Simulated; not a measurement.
## Element substitutions in MoTe2

The reference is MoTe2 in the 2H-MoS2 type structure (space group P6_3/mmc, No. 194; layered, stacked along the Cartesian z axis).

```
MoTe2
1.0
    3.54193     0.00000     0.00000
   -1.77097     3.06740     0.00000
    0.00000     0.00000    14.18201
Mo Te
2 4
Direct
  0.33333   0.66667   0.75000
  0.66667   0.33333   0.25000
  0.33333   0.66667   0.12347
  0.66667   0.33333   0.62347
  0.66667   0.33333   0.87653
  0.33333   0.66667   0.37653
```

Each row replaces one element on all its sites; cell and atoms are relaxed.

All numbers come from r2SCAN+rVV10 (PAW, scalar-relativistic without spin-orbit coupling), earlier PAW set.

```tsv
case	shortest interatomic distance	band gap
base	2.721 Å	0.87 eV
Te → Ge	2.769 Å	zero
Te → S	2.404 Å	1.01 eV
Mo → Pb	3.189 Å	zero
```

With Te present, leaving out spin-orbit coupling can change the band edges. No phonon test of stability was made. As relaxed here, MoGe2 and PbTe2 are hypothetical phases, not in the database extracts checked. All final runs are without spin polarisation. MoGe2 changed shape or symmetry markedly on relaxing and may have left the parent's structure type. MoGe2 has a high density of states at the Fermi level and may be magnetic at this level.
